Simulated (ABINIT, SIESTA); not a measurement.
A SIESTA input for a self-consistent single point of CsI (P1, 2 atoms in the cell) (DFT, GGA PBEsol, numerical atomic orbitals DZP, PseudoDojo PBEsol standard norm-conserving potentials (rewritten from UPF to PSML)):

```
# files in the folder: Cs.psml I.psml (PseudoDojo PBEsol standard)
SystemName  CsI
SystemLabel CsI

NumberOfAtoms                2
NumberOfSpecies              2
%block ChemicalSpeciesLabel
  1 55 Cs
  2 53 I
%endblock ChemicalSpeciesLabel
LatticeConstant              1.0 Ang
%block LatticeVectors
     4.665210000    0.000000000    0.000000000
     0.000000000    4.665210000    0.000000000
     0.000000000    0.000000000    4.665210000
%endblock LatticeVectors
AtomicCoordinatesFormat      Bohr
%block AtomicCoordinatesAndAtomicSpecies
    -0.024420235    0.025610391    0.021052534  1
     4.432404842    4.382374216    4.386932072  2
%endblock AtomicCoordinatesAndAtomicSpecies

XC.functional                GGA
XC.authors                   PBEsol
PAO.BasisSize                DZP
PAO.EnergyShift              0.01 Ry
MeshCutoff                   300 Ry
%block kgrid.MonkhorstPack
    5   0   0  0.0
    0   5   0  0.0
    0   0   5  0.0
%endblock kgrid.MonkhorstPack
OccupationFunction           FD
ElectronicTemperature        10 K

MaxSCFIterations             150
SCF.Mixer.Method             Pulay
SCF.Mixer.Weight             0.25
SCF.Mixer.History            6
SCF.DM.Tolerance             1.0E-04
Diag.ParallelOverK           true
WriteForces                  true
Charge.Mulliken              end
```

Task: Write the same calculation as an input for ABINIT.

Result: This is the input that was run; spellings and numerical settings could be chosen otherwise.

```
# CsI, PseudoDojo nc-sr-04 PBEsol standard
pp_dirpath "./"
pseudos "Cs.upf, I.upf"
acell 4.6652100000 4.6652100000 4.6652100000 Angstrom
rprim
         1.0000000000    0.0000000000    0.0000000000
         0.0000000000    1.0000000000    0.0000000000
         0.0000000000    0.0000000000    1.0000000000
natom 2
ntypat 2
znucl 55 53
typat 1 2
xred
         0.9972300000    0.0029050000    0.0023880000
         0.5027700000    0.4970950000    0.4976120000
ecut 35
occopt 1
nband 10
kptopt 1
ngkpt 5 5 5
nshiftk 1
shiftk 0 0 0
nstep 60
tolvrs 1.0e-11
diemac 4
prtwf 0
prtden 0
prtvol 1
enunit 1
```

Basis, cutoffs, solver keys and any potentials are the target program's own. This input uses DFT, PBEsol, plane waves, norm-conserving pseudopotentials (PseudoDojo nc-sr-04 PBEsol standard).

The starting cell comes from a database of computed structures (which also holds hypothetical and non-ambient phases and stackings), without a prior relaxation at this level. Its atoms were displaced at random from the sites of space group no. 221.
